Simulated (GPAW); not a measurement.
**Several settings converged on GaAs (R3m, 2 atoms in the cell)**

```xyz
2
Lattice="0.0000 2.8391 2.8391 2.8391 0.0000 2.8391 2.8391 2.8391 0.0000" Properties=species:S:1:pos:R:3 pbc="T T T"
Ga     0.0289     0.0289     0.0289
As     1.4196     1.4196     1.4196
```

Base method: PBEsol, GPAW PAW datasets PBEsol (made by gpaw-setup) (plane waves; GPAW 25.7.0).

Base settings: mode = pw; ecut = 550 eV; xc = PBEsol; kpts = 5 5 5; mesh shift (steps) = 0 0 0; occupations.name = fermi-dirac; occupations.width = 0.02 eV; nbands = -8; convergence.density = 1e-05 e/electron; convergence.bands = -6.

**The setting conv density**

Moved along: convergence.energy, convergence.eigenstates.

The mesh stays at the base's, so the ladder's end is converged at best in this setting alone.

Only quantities that move along the ladder and can be compared are tabulated.

```csv
convergence.density,pressure (GPa),largest difference of a force vector from the last step's (eV/Å)
0.01 e/electron,0.24,0.020
0.001 e/electron,0.46,0.006
0.0001 e/electron,0.44,0.003
1e-05 e/electron,0.44,0.000
1e-06 e/electron,0.44,0.000
1e-07 e/electron,0.44,0.000
```

Coarsest convergence.density that holds the forces within 0.005 eV/Å of the last step, with all finer ones: 0.0001 e/electron; the step before is off by 0.006 eV/Å.

Coarsest convergence.density that holds the pressure within 0.05 GPa of the last step, with all finer ones: 0.001 e/electron; the step before is off by 0.20 GPa.

**The width of Fermi-Dirac smearing**

The mesh stays at the base's, so the ladder's end is converged at best in this setting alone.

Only quantities that move along the ladder and can be compared are tabulated.

| occupations.width | free energy less the last step's (meV/atom) | pressure (GPa) | largest difference of a force vector from the last step's (eV/Å) |
|---|---|---|---|
| 1 eV | -420.44 | 5.08 | 0.107 |
| 0.5 eV | -54.98 | 1.54 | 0.049 |
| 0.2 eV | -2.49 | 0.69 | 0.009 |
| 0.1 eV | 0.00 | 0.54 | 0.000 |

Widest occupations.width that holds the pressure within 0.5 GPa of the last step, with all finer ones: 0.2 eV; the step before is off by 0.99 GPa.

Widest occupations.width that holds the forces within 0.02 eV/Å of the last step, with all finer ones: 0.2 eV; the step before is off by 0.049 eV/Å.

Widest occupations.width that holds the free energy within 5 meV/atom of the last step, with all finer ones: 0.2 eV; the step before is off by 55 meV/atom.

On the base run: the starting cell has typed, rounded lattice constants, without a prior relaxation at this level. Its lattice was rescaled by up to half a per cent. One atom was moved a little off its site on purpose.
